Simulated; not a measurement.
A run: Li2Se with a change (biaxial strain +1.25 %, plane normal [111], relaxed out of plane); Kohn–Sham DFT with the PBEsol functional, run with PAW and 420 eV plane waves, no spin-orbit coupling.

Input:

Input:
```yaml
crystal:
  lattice:
    - [4.2561698271, 0, 0]
    - [2.1280849136, 3.6859511931, 0]
    - [2.1280849136, -1.2286503977, 3.410793517]
  atoms:
    - { symbol: Li, position: [0.5, 0.25, 0.75] }
    - { symbol: Li, position: [0.5, 0.75, 0.25] }
    - { symbol: Se, position: [0, 0, 0] }
basis: { ecutwfc: 420, ecutrho_ratio: 4, xc_grid: 2, fft_grid_basis: typed }
kpoints: { mp_grid: { grid: [10, 10, 10] } }
hamiltonian:
  xc: pbesol
  dispersion: none
  pseudopotentials: { kind: paw }
scf: { occupations: { method: fermi_dirac, width: 0.05 } }
relax: { f_tol: 0.005, max_steps: 50, cell: { stress_tol: 0.01, fix: [a, b, gamma] } }
output: { forces: true, stress: true }
checkpoint: { write: state.ck, write_every: 1000 }
```

Output (explanatory and most iteration lines left out):

```
Relaxation: its limit of steps is 50 (relax.max_steps)
Pseudopotential: Li, paw, valence charge 3
Pseudopotential: Se, paw, valence charge 16
Crystal: 3 atoms, lattice volume = 53.509 Å³
Basis set: ecut = 420 eV, 1031 PW (Γ), exchange–correlation on 60×60×60 points (8 copies of the dense FFT grid, shifted against one another)
Bands: 15, of which v1, the nominal top of the filled ones, is band 11 counted from 1 (10 counted from 0)
Symmetry: 12 space group operations
Space group: R-3m (ITA 166), of the structure as read, at distance tolerance 3.8e-5 Å
k-points: 116 of 1000
Functional: x = pbesol(κ = 0.804, μ = 0.12345679012345678), c = pbesol(β = 0.046)
SCF iter   1: F=—  HF=-5833.972869 eV  |F-HF|=—  |Δ(HF+E_count)|=         —  Δρ=1.89e-3  dr2=1.50e-3  ethr=1.77e-3  ⟨swp⟩=5.5  Hψ=7917  notcnv=0
SCF iter   2: F=—  HF=-5833.971200 eV  |F-HF|=—  |Δ(HF+E_count)|=   1.67e-3  Δρ=8.28e-4  dr2=2.52e-4  ethr=6.81e-6  ⟨swp⟩=2.0  Hψ=3382  notcnv=0
SCF 1 converged in 6 iterations: F = -5833.971038 eV  dr2 = 1.75e-9
relax step   1: F+E_penalty+E_count = -5833.97103822 eV  Δ(F+E_penalty+E_count) = +0.000e0 eV  max|allowed force component| = 2.893e-2 eV/Å  Δτ_max = 0.0000 Å  P = -0.608 GPa  Ω = 53.509 Å³  fix = [a, b, gamma]  reactions: a -0.993, b -0.993 GPa  (6 SCF iters, dr2 threshold 1.00e-7 eV, accepted)
[... steps on the carried basis left out ...]
relax step   4: F+E_penalty+E_count = -5833.97131300 eV  Δ(F+E_penalty+E_count) = -1.528e-6 eV  max|allowed force component| = 1.496e-5 eV/Å  Δτ_max = 0.0002 Å  P = -0.645 GPa  Ω = 53.552 Å³  energy of the carried Pulay correction = -2.099e-6 eV  fix = [a, b, gamma]  reactions: a -0.968, b -0.968 GPa  (3 SCF iters, dr2 threshold 3.01e-9 eV, accepted)
Crystal: 3 atoms, lattice volume = 53.552 Å³
SCF iter   1: F=—  HF=-5833.971271 eV  |F-HF|=—  |Δ(HF+E_count)|=         —  Δρ=1.16e-4  dr2=1.51e-7  ethr=3.08e-7  ⟨swp⟩=2.0  Hψ=11870  notcnv=0
SCF iter   2: F=—  HF=-5833.971301 eV  |F-HF|=—  |Δ(HF+E_count)|=   3.06e-5  Δρ=5.81e-5  dr2=3.78e-8  ethr=6.85e-10  ⟨swp⟩=2.0  Hψ=2436  notcnv=0
SCF 5 converged in 6 iterations: F = -5833.971315 eV  dr2 = 4.78e-14
SCF converged after 6 iterations
Free energy (F): -5833.971315 eV
Internal energy: -5833.971315 eV  (E = F + TS)
E sigma→0 (E₀):  -5833.971315 eV
Fermi energy:    4.865298 eV
--- Forces (eV/Å), atoms counted from 1 ---
  atom   1  Li    -0.00000000     0.00000000    -0.00001600
  atom   2  Li     0.00000000     0.00000000     0.00001600
  atom   3  Se     0.00000000     0.00000000     0.00000000
--- Stress (GPa, compression-positive) ---
       -0.967815      -0.000000       0.000000
       -0.000000      -0.967815       0.000000
        0.000000       0.000000       0.001474
  P = ⅓ Tr σ = -0.6447 GPa (-6.447 kbar)
--- Relaxed structure (4 steps of the walk, 4 accepted, 1 SCFs on fresh bases) ---
  cell:  # Å, volume = 53.5522 Å³
    - [4.256169827106108, -2.886738567769572e-11, -4.159492471168676e-11]
    - [2.128084913578054, 3.6859511930802773, -2.0797722905477143e-11]
    - [2.128084913578081, -1.2286503977126708, 3.413568823209551]
  atoms:
    - { symbol: Li, position: [0.4982706180813914, 0.2508646909593043, 0.752594072877913] }
    - { symbol: Li, position: [0.5017293819186087, 0.7491353090406955, 0.24740592712208687] }
    - { symbol: Se, position: [2.8255456087841566e-20, -1.412772804375478e-20, -4.238318413126441e-20] }
```

No phonon test of stability was made. The cell was made from Li₂Se in the anti-fluorite structure (space group Fm-3m, No. 225) by this change: biaxial strain +1.25 %, plane normal [111], relaxed out of plane.
